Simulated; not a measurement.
**A computed series for InSe: point defects**

Base system: a 12-atom supercell of InSe (space group C2/m, No. 12; a cell from a computed database, its experimental status unchecked; layered) at its relaxed geometry.

```yaml
crystal:
  lattice:
    - [1.60814, -4.11106, -4.26989]
    - [5.87440, 2.05553, 0.00000]
    - [4.26625, -6.16659, 4.26989]
  atoms:
    - { symbol: In, position: [0.39081, 0.86670, 0.36170] }
    - { symbol: In, position: [0.72414, 0.53337, 0.69503] }
    - { symbol: In, position: [0.05747, 0.20004, 0.02836] }
    - { symbol: In, position: [0.27586, 0.46663, 0.30497] }
    - { symbol: In, position: [0.60919, 0.13330, 0.63830] }
    - { symbol: In, position: [0.94253, 0.79996, 0.97164] }
    - { symbol: Se, position: [0.87334, 0.45460, 0.23597] }
    - { symbol: Se, position: [0.20668, 0.12127, 0.56931] }
    - { symbol: Se, position: [0.54001, 0.78794, 0.90264] }
    - { symbol: Se, position: [0.79332, 0.87873, 0.43069] }
    - { symbol: Se, position: [0.12666, 0.54540, 0.76403] }
    - { symbol: Se, position: [0.45999, 0.21206, 0.09736] }
```

One neutral defect a cell, atoms relaxed at fixed cell.

Method: PBEsol, PAW, cutoff 420 eV, spin-orbit coupling left out, earlier PAW set.

| change | shift of the substituted atom off its lattice site | largest displacement of a host atom from its site in the perfect cell | pressure |
|---|---|---|---|
| perfect supercell | – | – | 0.0 GPa |
| H on a Se site | 0.78 Å | 0.82 Å | -0.6 GPa |
| B on a In site | 1.01 Å | 0.65 Å | -1.1 GPa |
| Se on a In site (antisite) | 0.46 Å | 0.45 Å | -0.2 GPa |
| Cd on a In site | 0.16 Å | 0.16 Å | -0.4 GPa |

The magnetic state is the one reached from the starting moments; the real material's order can differ, and small cells can't hold many antiferromagnetic ones. The cell is small, so the values are those of an ordered compound at a high defect concentration; dilute-limit values will differ. The mesh was chosen for an insulator and is coarse for the gapless case. Seeded moments were not kept for H on a Se site, B on a In site and Cd on a In site. No dispersion term is included in the PBEsol runs.
